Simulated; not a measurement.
Worked example: self-consistent single point of InAgTe₂ (I-42d, 8 atoms in the cell) in the unnamed code.

Method of the run: revPBE, default PAW files made with PBE (plane waves; the unnamed code).

```
CELL_PARAMETERS angstrom
     -3.18607     3.18607     6.22370
      3.18607    -3.18607     6.22370
      3.18607     3.18607    -6.22370
ATOMIC_POSITIONS crystal
  In 0.50000 0.50000 0.00000
  In 0.25000 0.75000 0.50000
  Te 0.37500 0.38680 0.51180
  Te 0.61320 0.12500 0.98820
  Te 0.87500 0.86320 0.48820
  Te 0.13680 0.62500 0.01180
  Ag 0.00000 0.00000 0.00000
  Ag 0.75000 0.25000 0.50000
```

Reference input (self-consistent single point, DFT, PBE, plane waves, default PAW files): kpoints.mp_grid.grid = 5 5 5; hamiltonian.xc = pbe; hamiltonian.pseudopotentials = {kind: paw} (the program's default PAW files); scf.occupations.method = gaussian; scf.occupations.width = 0.1 eV. This run's input differs from it in these lines:

Unnamed-code input:
```diff
@@ -18,3 +18,3 @@
 hamiltonian:
-  xc: pbe
+  xc: revpbe
   pseudopotentials:
```

Log, with long lists cut:

```
SCF iter   1: F=—  HF=-54346.944760 eV  |F-HF|=—  |Δ(HF+E_count)|=         —  Δρ=2.03e-3  dr2=1.01e-2  ethr=1.77e-3  ⟨swp⟩=7.3  Hψ=5608  notcnv=0  defer=9
all-band conjugate gradients solve this SCF's bands
preconditioner: auto → Resta (q_TF=auto, 2.436 Å⁻¹)
SCF iter   2: F=—  HF=-54346.943450 eV  |F-HF|=—  |Δ(HF+E_count)|=   1.31e-3  Δρ=6.88e-4  dr2=6.04e-4  ethr=7.87e-6  ⟨swp⟩=2.0  Hψ=2718  notcnv=0  defer=11
   [... lines left out ...]
SCF iter   4: F=—  HF=-54346.944010 eV  |F-HF|=—  |Δ(HF+E_count)|=   2.29e-4  Δρ=9.23e-5  dr2=2.78e-5  ethr=1.55e-7  ⟨swp⟩=2.0  Hψ=1730  notcnv=0  defer=11
SCF iter   5: F=—  HF=-54346.943963 eV  |F-HF|=—  |Δ(HF+E_count)|=   4.69e-5  Δρ=2.75e-5  dr2=3.00e-6  ethr=2.17e-8  ⟨swp⟩=2.0  Hψ=1730  notcnv=0  defer=11
SCF iter   6: F=—  HF=-54346.943971 eV  |F-HF|=—  |Δ(HF+E_count)|=   7.52e-6  Δρ=7.32e-6  dr2=2.06e-7  ethr=2.34e-9  ⟨swp⟩=2.0  Hψ=1730  notcnv=0  defer=11
SCF iter   7: F=-54346.943972 eV  HF=-54346.943972 eV  |F-HF|=8.13e-8  |Δ(HF+E_count)|=   1.01e-6  Δρ=2.62e-6  dr2=2.04e-8  ethr=7.81e-11  ⟨swp⟩=11.4  Hψ=6871  notcnv=0
SCF 1 converged in 7 iterations: F = -54346.943972 eV  dr2 = 2.04e-8
Free energy (F): -54346.943972 eV
Internal energy: -54346.943972 eV  (E = F + TS)
E sigma→0 (E₀):  -54346.943972 eV
Entropy (-TS):   -0.000000 eV (-0.000 meV/atom)
Fermi energy:    8.708312 eV
--- Forces (eV/Å), atoms counted from 1 ---
  atom   1  In     0.00000000     0.00000000     0.00000000
  atom   2  In     0.00000000     0.00000000     0.00000000
  atom   3  Te    -1.06419322     0.00000000     0.00000000
  atom   4  Te     0.00000000     1.06419322    -0.00000000
  atom   5  Te     1.06419322     0.00000000    -0.00000000
  atom   6  Te    -0.00000000    -1.06419322    -0.00000000
  atom   7  Ag     0.00000000     0.00000000    -0.00000000
  atom   8  Ag     0.00000000    -0.00000000    -0.00000000
--- Stress (GPa, compression-positive) ---
        7.167260      -0.000000       0.000000
        0.000000       7.167260      -0.000000
        0.000000      -0.000000       6.988453
  P = ⅓ Tr σ = 7.1077 GPa (71.077 kbar)
  The stress holds the Pulay correction. Without it, at fixed plane waves, as pw.x and ABINIT print it: P = 7.0685 GPa
```

The run converged in 7 iterations. Against the reference run the pressure goes from 5.79 to 7.11 GPa, the largest force goes from 1.083 to 1.064 eV/Å and the gap on the mesh goes from 0.551 to 0.641 eV.

The starting cell comes from a database of published, mostly measured structures (it also holds non-ambient and calculated ones), without a prior relaxation at this level. Its lattice was rescaled by a random factor within 2.5 % of one. Spin-orbit coupling is off. With a pressure of about 7 GPa the cell is away from its equilibrium volume at this level. Forces in this geometry exceed 1 eV/Å. The unnamed code's pressure includes its estimate of the finite-basis (Pulay) stress.
